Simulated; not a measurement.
The parent structure is BeTe in the zinc blende structure (space group F-43m, No. 216; a = 5.6635 Å). Axes: x, y, z lie along the cube axes.

All numbers come from PBE, PAW, 420 eV (scalar-relativistic without spin-orbit coupling).

Base values:

The shortest interatomic distance is 2.452 Å and the valence-band top at Γ comes out as 0.00, 0.00, 0.00 eV.

Modification: the cell is stretched by 2.00 % along z with no lateral relaxation, atoms relaxed at fixed cell.

Problem. Estimate the effect on the shortest interatomic distance.

Solution. The shortest interatomic distance rises by 0.0165 Å (2.452 Å → 2.469 Å).

Problem. How does this affect the energy relative to the base?

Solution. The energy increases by 2.7 meV/atom.

Problem. Estimate the effect on the valence-band top at Γ.

Solution. The valence-band top at Γ (three highest levels, from the VBM) goes from 0.00, 0.00, 0.00 eV to 0.00, 0.00, -0.11 eV.

Spin-orbit coupling, missing from the scalar runs, can matter with Te. The levels and masses belong to the bands next to the band gap. The cells carry an imposed strain or load. Stability against distortions was not tested.
